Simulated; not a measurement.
Start of a relaxation of (ScN)7/(ZrN)7 rock salt (110) superlattice on ScN:

```yaml
crystal:
  lattice:
    - [3.19008, 0.00000, 0.00000]
    - [0.00000, 4.51134, 0.00000]
    - [0.00000, 0.00000, 22.66654]
  atoms:
    - { symbol: Sc, position: [0.00000, 0.00000, 0.00000] }
    - { symbol: N, position: [0.00000, 0.50000, 0.00000] }
    - { symbol: Sc, position: [0.50000, 0.50000, 0.07037] }
    - { symbol: N, position: [0.50000, 0.00000, 0.07037] }
    - { symbol: Sc, position: [0.00000, 0.00000, 0.14074] }
    - { symbol: N, position: [0.00000, 0.50000, 0.14074] }
    - { symbol: Sc, position: [0.50000, 0.50000, 0.21111] }
    - { symbol: N, position: [0.50000, 0.00000, 0.21111] }
    - { symbol: Sc, position: [0.00000, 0.00000, 0.28148] }
    - { symbol: N, position: [0.00000, 0.50000, 0.28148] }
    - { symbol: Sc, position: [0.50000, 0.50000, 0.35185] }
    - { symbol: N, position: [0.50000, 0.00000, 0.35185] }
    - { symbol: Sc, position: [0.00000, 0.00000, 0.42222] }
    - { symbol: N, position: [0.00000, 0.50000, 0.42222] }
    - { symbol: Zr, position: [0.50000, 0.50000, 0.49365] }
    - { symbol: N, position: [0.50000, 0.00000, 0.49365] }
    - { symbol: Zr, position: [0.00000, 0.00000, 0.56614] }
    - { symbol: N, position: [0.00000, 0.50000, 0.56614] }
    - { symbol: Zr, position: [0.50000, 0.50000, 0.63862] }
    - { symbol: N, position: [0.50000, 0.00000, 0.63862] }
    - { symbol: Zr, position: [0.00000, 0.00000, 0.71111] }
    - { symbol: N, position: [0.00000, 0.50000, 0.71111] }
    - { symbol: Zr, position: [0.50000, 0.50000, 0.78360] }
    - { symbol: N, position: [0.50000, 0.00000, 0.78360] }
    - { symbol: Zr, position: [0.00000, 0.00000, 0.85608] }
    - { symbol: N, position: [0.00000, 0.50000, 0.85608] }
    - { symbol: Zr, position: [0.50000, 0.50000, 0.92857] }
    - { symbol: N, position: [0.50000, 0.00000, 0.92857] }
```

The numbers are results of PBE (plane waves to 420 eV, PAW), not measurements. No spin–orbit coupling. Its k-point mesh 12×8×2, Fermi–Dirac width 0.05 eV.

Held fixed: cell quantities a, b, angles; free forces relaxed under 0.02 eV/Å.

### Question
What does it relax into, and how much energy is released?

### Answer
The energy falls by 0.059 eV, and the end has space group Pmmm, which the start had and the run cannot lower.

```yaml
crystal:
  lattice:
    - [3.19008, 0.00000, 0.00000]
    - [0.00000, 4.51134, 0.00000]
    - [0.00000, 0.00000, 22.67870]
  atoms:
    - { symbol: Sc, position: [0.00000, 0.00000, 0.00193] }
    - { symbol: N, position: [0.00000, 0.50000, 0.99903] }
    - { symbol: Sc, position: [0.50000, 0.50000, 0.07179] }
    - { symbol: N, position: [0.50000, 0.00000, 0.06980] }
    - { symbol: Sc, position: [0.00000, 0.00000, 0.14136] }
    - { symbol: N, position: [0.00000, 0.50000, 0.14045] }
    - { symbol: Sc, position: [0.50000, 0.50000, 0.21111] }
    - { symbol: N, position: [0.50000, 0.00000, 0.21111] }
    - { symbol: Sc, position: [0.00000, 0.00000, 0.28086] }
    - { symbol: N, position: [0.00000, 0.50000, 0.28177] }
    - { symbol: Sc, position: [0.50000, 0.50000, 0.35043] }
    - { symbol: N, position: [0.50000, 0.00000, 0.35242] }
    - { symbol: Sc, position: [0.00000, 0.00000, 0.42029] }
    - { symbol: N, position: [0.00000, 0.50000, 0.42319] }
    - { symbol: Zr, position: [0.50000, 0.50000, 0.49324] }
    - { symbol: N, position: [0.50000, 0.00000, 0.49318] }
    - { symbol: Zr, position: [0.00000, 0.00000, 0.56613] }
    - { symbol: N, position: [0.00000, 0.50000, 0.56560] }
    - { symbol: Zr, position: [0.50000, 0.50000, 0.63792] }
    - { symbol: N, position: [0.50000, 0.00000, 0.63864] }
    - { symbol: Zr, position: [0.00000, 0.00000, 0.71111] }
    - { symbol: N, position: [0.00000, 0.50000, 0.71111] }
    - { symbol: Zr, position: [0.50000, 0.50000, 0.78429] }
    - { symbol: N, position: [0.50000, 0.00000, 0.78358] }
    - { symbol: Zr, position: [0.00000, 0.00000, 0.85609] }
    - { symbol: N, position: [0.00000, 0.50000, 0.85662] }
    - { symbol: Zr, position: [0.50000, 0.50000, 0.92898] }
    - { symbol: N, position: [0.50000, 0.00000, 0.92904] }
```
